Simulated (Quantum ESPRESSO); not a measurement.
Quantum ESPRESSO run on GeO2 (P3_121, 9 atoms in the cell): self-consistent single point.

Computed with PBE, GBRV 1.5 ultrasoft (PBE) pseudopotentials (plane waves; Quantum ESPRESSO).

```
CELL_PARAMETERS angstrom
      4.95354     0.00000     0.00000
     -2.47677     4.28989     0.00000
      0.00000     0.00000     5.63678
ATOMIC_POSITIONS crystal
  Ge 0.55065 0.55065 0.00000
  Ge 0.44935 0.00000 0.33333
  Ge 0.00000 0.44935 0.66667
  O  0.30465 0.39560 0.75600
  O  0.60440 0.90905 0.08933
  O  0.09095 0.69535 0.42267
  O  0.39560 0.30465 0.24400
  O  0.90905 0.60440 0.91067
  O  0.69535 0.09095 0.57733
```

Reference input (self-consistent single point, DFT, PBE, plane waves, GBRV 1.5 ultrasoft (PBE) pseudopotentials): ecutwfc = 50 Ry; ecutrho = 250 Ry; occupations = smearing; smearing = gauss; degauss = 0.00147 Ry; potentials = {Ge: ge_pbe_v1.4.uspp.F.UPF, O: o_pbe_v1.2.uspp.F.UPF}; K_POINTS = automatic 5 5 4 0 0 0; conv_thr = 1e-10 Ry. This run's input differs from it in these lines:

```diff
@@ -18,3 +18,3 @@
 &ELECTRONS
- conv_thr = 1.0d-10,
+ conv_thr = 7.3e-03,
 /
```

Output (repeated stretches shortened):

```
     Self-consistent Calculation

     iteration #  1     ecut=    50.00 Ry     beta= 0.70

     total energy              =    -833.84389404 Ry
     estimated scf accuracy    <       2.38886825 Ry

     iteration #  2     ecut=    50.00 Ry     beta= 0.70

     total energy              =    -834.50751832 Ry
     estimated scf accuracy    <       2.21559687 Ry

     iteration #  3     ecut=    50.00 Ry     beta= 0.70

     total energy              =    -834.91239967 Ry
     estimated scf accuracy    <       0.00994524 Ry

     iteration #  4     ecut=    50.00 Ry     beta= 0.70
     End of self-consistent calculation

     the Fermi energy is     6.4615 ev

!    total energy              =    -834.91371729 Ry
     estimated scf accuracy    <       0.00639324 Ry
     smearing contrib. (-TS)   =      -0.00000000 Ry
     internal energy E=F+TS    =    -834.91371729 Ry

     convergence has been achieved in   4 iterations

     Forces acting on atoms (cartesian axes, Ry/au):

     atom    1 type  1   force =     0.00102010    0.00176686    0.00000000
     atom    2 type  1   force =    -0.00204020   -0.00000000    0.00000000
     atom    3 type  1   force =     0.00102010   -0.00176686    0.00000000
     atom    4 type  2   force =     0.01280281   -0.01603293   -0.01366520
     atom    5 type  2   force =     0.00748352    0.01910403   -0.01366520
   [... lines left out ...]
     Total force =     0.060487     Total SCF correction =     0.070296
   [... lines left out ...]
     SCF correction compared to forces is large: reduce conv_thr to get better values

          total   stress  (Ry/bohr**3)                   (kbar)     P=      128.09
   0.00086087   0.00000000   0.00000000          126.64        0.00        0.00
   0.00000000   0.00086087   0.00000000            0.00      126.64        0.00
   0.00000000   0.00000000   0.00089042            0.00        0.00      130.98

   JOB DONE.
```

The run met its very loose threshold in 4 iterations, before the density was self-consistent, so the shifts below are convergence errors. Against the reference run the free energy rises by 5.0 meV/atom, the pressure goes from 9.34 to 12.81 GPa, the largest force goes from 0.653 to 0.634 eV/Å and the gap on the mesh goes from 3.738 to 3.815 eV. The full log also holds: “SCF correction compared to forces is large: reduce conv_thr to get better values”.

The starting cell comes from a database of computed structures (which also holds hypothetical and non-ambient phases and stackings), without a prior relaxation at this level. Its lattice was rescaled by a random factor within 2.5 % of one. With a pressure of about 9 GPa in the tightly converged reference run, the cell is away from its equilibrium volume at this level.
